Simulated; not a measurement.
BP (zincblende, lowered to R3m by the stress), PBE with spin-orbit coupling, rigid bands: Condition of this run: uniaxial stress along [111] of 4 GPa (compression positive) (the target of the relaxation). band gap 1.14 eV, N_c = 4.54e19 cm⁻³ and N_v = 9.54e18 cm⁻³ at 300 K, conductivity masses of 0.337 mₑ (electrons) and 0.367 mₑ (holes), both averaged over directions. Take k_BT = 0.02585 eV.

Question: What thermal injection velocity √(2k_BT/πm) limits a ballistic channel?

Answer: 9.27e6 cm/s for electrons and 8.88e6 cm/s for holes, a ratio of √(m_h/m_e) = 1.04, for dilute carriers and the direction-averaged masses. Under this stress the holes are much lighter along [111] than across it, so a real channel's value depends on its direction.

Question: Find the intrinsic carrier density and the intrinsic Fermi level.

Answer: n_i = √(N_c N_v) exp(−E_g/2k_BT) = 2.08e19 × exp(−22.05) = 5.5e9 cm⁻³. The level lies (k_BT/2) ln(N_v/N_c) = -20 meV from mid-gap (positive towards the conduction band). Each 0.1 eV added to the gap lowers n_i by a factor of 6.9.

Question: What built-in voltage has an abrupt junction with N_A = 1e17 and N_D = 1e17 cm⁻³, all dopants ionised?

Answer: V_bi = E_g/e − (k_BT/e) ln(N_c N_v/(N_A N_D)) = 1.14 − 0.02585 × 10.68 = 0.86 V. It follows the computed gap one for one.

Rigid, parabolic bands with the computed gap; masses take one relaxation time for all states. Geometry: cell and atoms relaxed with PBEsol.
